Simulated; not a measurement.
The parent structure is AlN in the zinc blende structure (space group F-43m, No. 216; a = 4.403 Å). Axes: x, y, z lie along the cube axes.

Level of theory: PBE (PAW, no spin-orbit coupling), earlier PAW set.

Free-standing slabs (2 atom(s) a layer) normal to [110] with 15 Å of vacuum; in-plane cell held at bulk.

One change was made to it. Results:

```json
[
 {"quantity": "smallest direct gap", "base": "3.98 eV", "after": "3.19 eV"},
 {"quantity": "excess energy per area of both faces (slab less bulk energy over the cell's area: twice a surface energy)", "base": "–", "after": "3.53 J/m²"},
 {"quantity": "shortest interatomic distance", "base": "1.906 Å", "after": "1.775 Å"},
 {"quantity": "gap character", "base": "–", "after": "indirect, k = (0.182, 3/8, 0) in the run's primitive reciprocal basis → Γ"},
 {"quantity": "band gap", "base": "3.31 eV", "after": "2.86 eV"}
]
```

**Question.** Which of these changes matches the shifts?
A) 4 layers
B) 5 layers
C) 2 layers
D) 6 layers

**Answer.** C, 2 layers. For comparison, the excess energy per area of both faces in the other runs: 6 layers gives 4.45 J/m²; 5 layers gives 4.46 J/m²; 4 layers gives 4.40 J/m².

Slab and bulk use different k-meshes, which limits the precision of the excess energy. Whether these cells are dynamically stable was not tested. This is not the structure that AlN has at room temperature and ambient pressure. Labels are those of the standard path for the cell's own space group.
